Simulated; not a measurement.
Response to strain in Zr

The reference is Zr in the hcp (Mg type) structure (space group P6_3/mmc, No. 194; a = 3.230 Å, c = 5.179 Å; relaxed with 0.1 eV smearing). Axes: x lies along a and z along c of the hexagonal cell.

Strains are applied to the cell and any free atomic positions relax.

The values are results of an electronic-structure code, PBE, PAW, cutoff 420 eV, no spin-orbit coupling, not measurements.

Notes on the quantities. energy relative to the base: free energy F.

```json
[
 {"case": "base", "energy relative to the base": "0 meV/atom", "volume per atom": "23.40 Å³"},
 {"case": "tensor shear ε_xz = +1.43 %", "energy relative to the base": "+1.5 meV/atom", "volume per atom": "23.40 Å³"},
 {"case": "tensor shear ε_xz = +0.86 %", "energy relative to the base": "+0.5 meV/atom", "volume per atom": "23.40 Å³"},
 {"case": "tensor shear ε_xz = +0.57 %", "energy relative to the base": "+0.2 meV/atom", "volume per atom": "23.40 Å³"},
 {"case": "tensor shear ε_xz = +1.71 %", "energy relative to the base": "+2.2 meV/atom", "volume per atom": "23.39 Å³"},
 {"case": "tensor shear ε_xz = +1.14 %", "energy relative to the base": "+1.0 meV/atom", "volume per atom": "23.40 Å³"},
 {"case": "tensor shear ε_xz = +2.00 %", "energy relative to the base": "+2.9 meV/atom", "volume per atom": "23.39 Å³"},
 {"case": "tensor shear ε_xz = +0.29 %", "energy relative to the base": "+0.1 meV/atom", "volume per atom": "23.40 Å³"}
]
```

Whether these cells are dynamically stable was not tested. The final runs are not spin-polarised.
